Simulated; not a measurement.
# (Ga,Zn)(P,S) alloys, zinc blende start, 32-atom cells

Cells and atoms relaxed. Order is of the mixed sites (0 random, negative unlike neighbours favoured); cells of high symmetry are ordered arrangements. Sheared cells and those that changed their type are left out. Enthalpies are against end members in the zinc blende type.

All values below come from PBE (plane waves to 420 eV, PAW). Spin–orbit coupling is left out; PBE gaps are too small against experiment.

```
site fractions                            space group  order in the first shell  volume (Å³/atom)  mixing enthalpy (meV a site of the first mixed sublattice)  PBE gap (eV)
----------------------------------------  -----------  ------------------------  ----------------  ----------------------------------------------------------  ------------
(1) Ga 0.250, Zn 0.750, P 0.250, S 0.750           P1                     -0.06             20.68                                                         199          0.81
(2) Ga 0.500, Zn 0.500, P 0.500, S 0.500           P1                     -0.08             20.76                                                         166          0.89
(3) Ga 0.500, Zn 0.500, P 0.500, S 0.500           P1                      0.00             20.86                                                         209          0.75
(4) Ga 0.500, Zn 0.500, P 0.500, S 0.500       P222_1                     -0.33             20.70                                                         149          1.15
(5) Ga 0.500, Zn 0.500, P 0.500, S 0.500           P1                     -0.08             20.82                                                         190          0.68
(6) Ga 0.750, Zn 0.250, P 0.750, S 0.250           P1                     -0.06             20.93                                                         153          0.90
(7) Ga 0.875, Zn 0.125, P 0.875, S 0.125           P1                     -0.05             20.87                                                          60          1.32
```
